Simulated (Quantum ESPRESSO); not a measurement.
Checking a run of Quantum ESPRESSO on ZrIn₃ (I4/mmm, 4 atoms in the cell). The aim is a self-consistent single point with DFT, LDA (PZ), plane waves, GBRV 1.5 ultrasoft (LDA) pseudopotentials.

Cell that was meant: a = 5.8384 Å, b = 5.8384 Å, c = 5.8384 Å, α = 136.74°, β = 136.74°, γ = 62.83°.

Part of the input:

```fortran
   ibrav = 0
   nat = 4
   ntyp = 2
   ecutwfc = 20
   ecutrho = 160
   occupations = 'smearing'
   smearing = 'cold'
   degauss = 0.0099958
```

Log, with long lists cut:

```
     Message from routine setup:
     using ibrav=0 with symmetry is DISCOURAGED, use correct ibrav instead
     G-vector sticks info
   [... lines left out ...]
        k(    2) = (   0.3391313   0.3391313   0.0732368), wk =   0.0312500
        k(    3) = (   0.5086969   0.5086969   0.0732368), wk =   0.0312500
   [... 53 lines left out ...]

     Dense  grid:    21265 G-vectors     FFT dimensions: (  45,  45,  45)

     Smooth grid:     7543 G-vectors     FFT dimensions: (  32,  32,  32)

     Initial potential from superposition of free atoms

     starting charge      46.4982, renormalised to      51.0000

     negative rho (up, down):  6.667E-02 0.000E+00
     Self-consistent Calculation

     iteration #  1     ecut=    20.00 Ry     beta= 0.70

     negative rho (up, down):  6.033E-02 0.000E+00

     total energy              =    -492.15388493 Ry
     estimated scf accuracy    <       9.44888344 Ry

     iteration #  2     ecut=    20.00 Ry     beta= 0.70

     negative rho (up, down):  6.212E-02 0.000E+00

     total energy              =    -495.80656013 Ry
     estimated scf accuracy    <       2.31762855 Ry

     iteration #  3     ecut=    20.00 Ry     beta= 0.70

     negative rho (up, down):  6.177E-02 0.000E+00

     total energy              =    -496.19846462 Ry
     estimated scf accuracy    <       0.20749429 Ry

   [... 7 blocks of this kind left out ...]

     iteration # 11     ecut=    20.00 Ry     beta= 0.70

     negative rho (up, down):  6.158E-02 0.000E+00

     total energy              =    -496.23491396 Ry
     estimated scf accuracy    <          2.4E-10 Ry

     iteration # 12     ecut=    20.00 Ry     beta= 0.70

     negative rho (up, down):  6.158E-02 0.000E+00
     End of self-consistent calculation

     the Fermi energy is    12.0485 ev

!    total energy              =    -496.23491396 Ry
     estimated scf accuracy    <          3.3E-12 Ry
     smearing contrib. (-TS)   =       0.00009584 Ry
     internal energy E=F+TS    =    -496.23500981 Ry

     convergence has been achieved in  12 iterations

     negative rho (up, down):  6.158E-02 0.000E+00

     Forces acting on atoms (cartesian axes, Ry/au):

     atom    1 type  1   force =     0.00000000    0.00000000    0.00000000
   [... zero for the other atoms too ...]

     Total force =     0.000000     Total SCF correction =     0.000000

     negative rho (up, down):  6.158E-02 0.000E+00
          total   stress  (Ry/bohr**3)                   (kbar)     P=    -2824.96
  -0.01919980   0.00000000  -0.00000000        -2824.39        0.00       -0.00
   0.00000000  -0.01919980  -0.00000000            0.00    -2824.39       -0.00
  -0.00000000  -0.00000000  -0.01921138           -0.00       -0.00    -2826.09

   JOB DONE.
```

Task: Is anything amiss in this input, and did it matter?

Result: The run is not sound. The fault is an energy in the wrong unit. A bare number is read in the key's own unit, and eV, Ry (13.6 eV) and Ha (27.2 eV) lie far apart, so the setting ends up far from the one that was meant. To fix it, convert the value to the unit that the key expects. The run converged in 12 iterations without an error; against the sound input the free energy rises by 8.43 eV/atom and the pressure goes from -7.78 to -282.5 GPa. The full log also holds: “c_bands:  1 eigenvalues not converged”.

The sound input it was made from differs as follows (other fixes are possible):
```diff
-   ecutwfc = 20
-   ecutrho = 160
+   ecutwfc = 40
+   ecutrho = 320
```

With that input, the run converged in 11 iterations: free energy E − TS -6785.3308 eV; Fermi level (on the code's own zero) 12.08 eV; pressure -7.78 GPa (DFT, LDA (PZ), plane waves, GBRV 1.5 ultrasoft (LDA) pseudopotentials).

On the sound input: the starting cell comes from a database of computed structures (which also holds hypothetical and non-ambient phases and stackings), without a prior relaxation at this level. Its lattice was rescaled by a random factor within 2.5 % of one. With a pressure of about -8 GPa the cell is away from its equilibrium volume at this level.
